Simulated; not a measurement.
**Energy from pressure between two volumes: Ni3Al (P4mm, 4 atoms in the cell)**

```
CELL_PARAMETERS angstrom
      3.58785     0.00000     0.00000
      0.00000     3.58785     0.00000
      0.00000     0.00000     3.58785
ATOMIC_POSITIONS crystal
  Al 0.00000 0.00000 0.01394
  Ni 0.00000 0.50000 0.50000
  Ni 0.50000 0.00000 0.50000
  Ni 0.50000 0.50000 0.00000
```
Moments meant for the start (each program seeds them in its own way; μB, in the order of the atoms Al Ni Ni Ni): 0.0 0.5 0.5 0.5.

Computed with PBE (plane waves, PAW).

Settings: basis.ecutwfc = 74.2 Ry; kpoints.mp_grid.grid = 7 7 7; hamiltonian.xc = pbe; hamiltonian.pseudopotentials = {kind: paw} (the program's default PAW files); magnetization.spin_polarized = true; scf.occupations.method = gaussian; scf.occupations.width = 0.0073 Ry. This cutoff ends a ladder whose last two steps agree within 1 meV/atom.

The second cell is the first with its lattice scaled by 0.98, at the same fractional positions.

The starting cell has typed, rounded lattice constants, without a prior relaxation at this level. Its lattice was rescaled by up to half a per cent. One atom was moved a little off its site on purpose. The magnetic order is the one reached from the typed start; others were not searched systematically. The program's pressure includes its estimate of the finite-basis (Pulay) stress.

Net moments: 0.20 and 0.19 μB/atom.

| cell | volume (Å³/atom) | pressure (GPa) | F less the first cell's (meV/atom) |
|---|---|---|---|
| first | 11.5463 | -3.02 | 0.00 |
| second | 10.8673 | 8.69 | ? |

Question: Estimate the energy of the second cell from the pressures, and the bulk modulus between the two volumes.

Answer: With P = −dF/dV, the trapezoid gives ΔF ≈ −(P₁ + P₂)/2 · ΔV = −(2.835 GPa) · (-0.6790 Å³) = 12.01 meV/atom (1 eV/Å³ = 160.22 GPa). The modulus at fixed fractional positions is B = −ΔP/Δln V = 193 GPa, a mean over the interval. P(V) is curved, so the trapezoid lies high by about |ΔV|³·B·(1 + B′)/(12·V̄²) = 1.25 meV/atom for an assumed B′ = 4, which leaves 10.76 meV/atom. The runs gave 10.63 meV/atom, a miss of 0.13 meV/atom. Cases were kept where this miss is small, so the page shows the method and is no test of it.

Left out of this page: 15 runs of the series outside the window shown, repeating another row's setting, or not comparable.

Keys are those of the program.
